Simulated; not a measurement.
Effect of S → Si on TaS2

The reference is TaS2 in the CdI2 type structure (space group P-3m1, No. 164; a = 3.275 Å, c = 5.588 Å; layered, stacked along the Cartesian z axis).

One thing is altered: every S is replaced by Si; the structure is relaxed again.

Method: PBEsol-D3(BJ), without spin-orbit coupling. Settings: 18×18×8 k-points, 0.05 eV Fermi–Dirac smearing, for the changed cell.

The volume per atom decreases by 2.69 Å³, from 17.30 Å³ to 14.61 Å³ and the density goes up by 1.14 g/cm³ to 8.98 g/cm³. The lattice parameter a decreases by 0.392 Å to 2.883 Å and the c/a ratio rises by 0.406 (1.706 → 2.112). The shortest interatomic distance increases by 0.110 Å to 2.555 Å, but it is a different pair: Ta–S in TaS2, and Si–Si across the former gap between layers in TaSi2, where Ta–Si is 2.660 Å. In both cells the band gap is zero.

No phonon test of stability was made. The TaS2 cell is the undistorted three-atom one, which cannot hold the charge-density wave that 1T-TaS2 forms on cooling, so its zero gap is that of the undistorted structure. As relaxed here, TaSi2 is a hypothetical phase, not in the database extracts checked. All final runs are without spin polarisation. An odd electron count without spin: TaSi2 and TaS2. TaSi2 changed shape or symmetry markedly on relaxing and may have left the parent's structure type. The D3 term's C6 switches between coordination references near this geometry, which can add small steps to energies.
